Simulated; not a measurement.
Computed with Kohn–Sham DFT with the PBEsol functional, run with PAW and 420 eV plane waves, spin-orbit coupling left out.

One of the cells below gave these results:

| Item | Value |
|---|---|
| Pressure | 0.0 GPa |
| Band gap | zero |

Cell A:

```
CELL_PARAMETERS angstrom
      1.46268    -2.65317     0.00907
      1.46268     2.65317     0.00907
      0.02014     0.00000     3.24895
ATOMIC_POSITIONS crystal
  B  0.34393 0.65628 0.58996
  B  0.65607 0.34372 0.41004
  B  0.84372 0.15607 0.91004
  B  0.15628 0.84393 0.08996
```

Cell B:

```
CELL_PARAMETERS angstrom
      1.48228    -2.65317     0.00000
      1.48228     2.65317     0.00000
      0.00000     0.00000     3.24895
ATOMIC_POSITIONS crystal
  B  0.34369 0.65631 0.59029
  B  0.65631 0.34369 0.40971
  B  0.84369 0.15631 0.90971
  B  0.15631 0.84369 0.09029
```

Cell C:

```
CELL_PARAMETERS angstrom
      1.47773    -2.69546    -0.06086
      1.48887     2.70161     0.00016
     -0.06742     0.03736     3.25642
ATOMIC_POSITIONS crystal
  B  0.34445 0.65503 0.58995
  B  0.65555 0.34497 0.41005
  B  0.84412 0.15643 0.91009
  B  0.15588 0.84357 0.08991
```

Q: Which cell is it?

A: Cell A, B (space group C2/c, No. 15). All three are strained cells of α-Ga-type boron, a high-pressure form; at ambient pressure boron is built of icosahedra. Cell A is sheared, so its mean pressure is near zero but its shear stress is not. The others: cell B has pressure -3.5 GPa and band gap zero; cell C has pressure -7.9 GPa and band gap zero.

For a metal this mesh is rough: anisotropic stresses are uncertain by several tenths of a GPa, and small strain energies follow. Relaxations can't break the symmetry they start with, and stability was not tested.
